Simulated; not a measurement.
Base system: HfO₂ (space group P4_2/nmc, No. 137; a = 3.577 Å, c = 5.203 Å).

Structures relaxed with r2SCAN/PAW, spin-orbit coupling left out.

Base:

Simulated powder pattern, Cu Kα1, λ = 1.54056 Å (kinematic, ideal powder, no thermal factors, no anomalous dispersion; the 8 strongest lines at most, above 2 %, up to 2θ = 90°):

| 2θ (°) | I/Imax (%) | hkl |
|---|---|---|
| 30.30 | 100 | (101) |
| 34.45 | 13 | (002) |
| 35.46 | 22 | (110) |
| 50.27 | 32 | (112) |
| 51.03 | 16 | (200) |
| 59.16 | 16 | (103) |
| 60.50 | 30 | (211) |
| 81.86 | 13 | (213) |

One thing is altered: Zr replaces 75.0 % of the Hf, ordered in a cell of 12 atoms (starting symmetry P-4m2) and fully relaxed.

Starting cell:

```xyz
12
Lattice="-3.5934 0.0000 0.0000 0.0000 -3.5934 0.0000 0.0000 0.0000 10.4537" Properties=species:S:1:pos:R:3 pbc="T T T"
Zr     0.0000     0.0000     0.0000
Zr     0.0000     0.0000     5.2269
Zr    -1.7967    -1.7967     2.6134
Hf    -1.7967    -1.7967     7.8403
O      0.0000    -1.7967     1.0253
O      0.0000    -1.7967     6.2522
O      0.0000    -1.7967     3.6387
O      0.0000    -1.7967     8.8656
O     -1.7967     0.0000     1.5881
O     -1.7967     0.0000     6.8150
O     -1.7967     0.0000     4.2016
O     -1.7967     0.0000     9.4284
```

After the change:

Simulated powder pattern, Cu Kα1, λ = 1.54056 Å (kinematic, ideal powder, no thermal factors, no anomalous dispersion; the 8 strongest lines at most, above 2 %, up to 2θ = 90°):

```json
[
 {"2θ (°)": "8.46", "I/Imax (%)": "14", "hkl": "(001)"},
 {"2θ (°)": "30.15", "I/Imax (%)": "100", "hkl": "(102)"},
 {"2θ (°)": "35.28", "I/Imax (%)": "17", "hkl": "(110)"},
 {"2θ (°)": "50.04", "I/Imax (%)": "35", "hkl": "(114)"},
 {"2θ (°)": "50.75", "I/Imax (%)": "18", "hkl": "(200)"},
 {"2θ (°)": "58.90", "I/Imax (%)": "15", "hkl": "(106)"},
 {"2θ (°)": "60.17", "I/Imax (%)": "28", "hkl": "(212)"},
 {"2θ (°)": "81.41", "I/Imax (%)": "12", "hkl": "(216)"}
]
```

The indices refer to each structure's own conventional cell; one index is shown for lines that coincide. The space group is now P-4m2 (No. 115).

These are small ordered cells, not random alloys; other orderings at the same x differ. No phonon test of stability was made. This is not the structure that HfO2 has at room temperature and ambient pressure.
